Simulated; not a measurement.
Start from HfO2 (space group P4_2/nmc, No. 137; a = 3.5671 Å, c = 5.1660 Å).

The other end (x = 1) is ZrO₂ (space group P4_2/nmc, No. 137): 11.09 Å³/atom, gap 4.00 eV; this end may not be an ambient phase.

All numbers come from an electronic-structure code, PBEsol, PAW, cutoff 420 eV, without spin-orbit coupling.

Zr replaces a fraction x of Hf; each row is one arrangement (x, atoms in the cell, starting space group or random), fully relaxed.

One change was made to it. Results:

```json
[
 {"quantity": "gap character (in this cell's own zone, which can be folded)", "base": "–", "after": "direct at Γ"},
 {"quantity": "band gap", "base": "4.57 eV", "after": "4.17 eV"}
]
```

Problem. Which of these changes matches the shifts?
(A) x(Zr) = 0.5, 12 atoms, Pmmn
(B) x(Zr) = 0.25, 12 atoms, Amm2
(C) x(Zr) = 0.25, 12 atoms, I-42m
(D) x(Zr) = 0.5, 12 atoms, P2_1/m
(E) x(Zr) = 0.25, 12 atoms, P-4m2

Solution. A, x(Zr) = 0.5, 12 atoms, Pmmn. For comparison, the band gap in the other runs: x(Zr) = 0.25, 12 atoms, P-4m2 gives 4.32 eV; x(Zr) = 0.5, 12 atoms, P2_1/m gives 4.24 eV; x(Zr) = 0.25, 12 atoms, Amm2 gives 4.36 eV; x(Zr) = 0.25, 12 atoms, I-42m gives 4.39 eV.

Each cell is one ordered arrangement of few atoms, which overstates ordering effects compared with a random alloy. Spin-orbit coupling, missing from the scalar runs, can matter with Hf. Stability against distortions was not tested. This is not the structure that HfO2 has at room temperature and ambient pressure. This is not the structure that ZrO2 has at room temperature and ambient pressure. k-point labels follow each cell's own Brillouin zone.
